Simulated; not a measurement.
Start from MgSe in the rock salt structure (space group Fm-3m, No. 225; a = 5.450 Å). Axes: x, y, z lie along the cube axes.

Computed with PBEsol, PAW, 420 eV (no spin-orbit coupling).

Strains are applied to the cell and any free atomic positions relax; under biaxial strain the out-of-plane vector relaxes too.

One change was made to it. Results:

```tsv
quantity	base	after
pressure (mean of the normal stresses, compression positive)	0.00 GPa	-2.35 GPa
valence-band top at Γ (three highest levels, from the VBM)	0.00, 0.00, 0.00 eV	0.00, 0.00, -0.24 eV
band gap	1.78 eV	1.53 eV
electron mass	0.49 mₑ along k, 0.23 mₑ across (at X)	0.43 mₑ along k, 0.25 mₑ across (at X)
```

Problem. What was done to the base?
(A) biaxial strain −3.00 %, plane normal [001], relaxed out of plane
(B) biaxial strain +0.50 %, plane normal [001], relaxed out of plane
(C) biaxial strain +3.00 %, plane normal [001], relaxed out of plane
(D) biaxial strain +1.00 %, plane normal [001], relaxed out of plane

Solution. C, biaxial strain +3.00 %, plane normal [001], relaxed out of plane. For comparison, the band gap in the other runs: biaxial strain +0.50 %, plane normal [001], relaxed out of plane gives 1.73 eV; biaxial strain +1.00 %, plane normal [001], relaxed out of plane gives 1.69 eV; biaxial strain −3.00 %, plane normal [001], relaxed out of plane gives 1.64 eV.

Masses are band curvatures over ±0.01 Å⁻¹ around the edge. Along k means along the line from Γ to the band edge. No phonon test of stability was made.
